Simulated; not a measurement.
BaPbO3: response to strain

The reference is BaPbO$_{3}$ (space group Imma, No. 74; a = 6.0219 Å, b = 8.5138 Å, c = 6.1116 Å). Axes: x, y, z lie along a, b, c of the conventional cell.

Strains are applied to the cell and any free atomic positions relax; under biaxial strain the out-of-plane vector relaxes too.

Calculations: PBEsol, spin-orbit coupling left out.

Notes on the quantities. energy relative to the base: free energy F.

```json
[
 {"variant": "base", "band gap": "0.27 eV", "energy relative to the base": "0 meV/atom", "width of the top valence band": "0.39 eV", "smallest direct gap": "0.29 eV", "space group": "Imma (No. 74)"},
 {"variant": "biaxial strain +3.23 %, plane normal [001], relaxed out of plane", "band gap": "0.19 eV", "energy relative to the base": "+18 meV/atom", "width of the top valence band": "0.34 eV", "smallest direct gap": "0.40 eV", "space group": "Imma (No. 74)"},
 {"variant": "uniaxial strain ε_xx = +0.61 %", "band gap": "0.26 eV", "energy relative to the base": "+0.4 meV/atom", "width of the top valence band": "0.38 eV", "smallest direct gap": "0.30 eV", "space group": "Imma (No. 74)"},
 {"variant": "uniaxial strain ε_xx = +2.24 %", "band gap": "0.22 eV", "energy relative to the base": "+4.5 meV/atom", "width of the top valence band": "0.34 eV", "smallest direct gap": "0.32 eV", "space group": "Imma (No. 74)"},
 {"variant": "tensor shear ε_yz = +0.81 %", "band gap": "0.27 eV", "energy relative to the base": "+0.6 meV/atom", "width of the top valence band": "–", "smallest direct gap": "0.29 eV", "space group": "C2/m (No. 12)"}
]
```

A biaxial case was relaxed in a doubled cell and then solved in the primitive one. Spin-orbit coupling, missing from the scalar runs, can matter with Pb. Whether these cells are dynamically stable was not tested. A zero or small gap of BaPbO3 can be the functional's error rather than a property of the material.
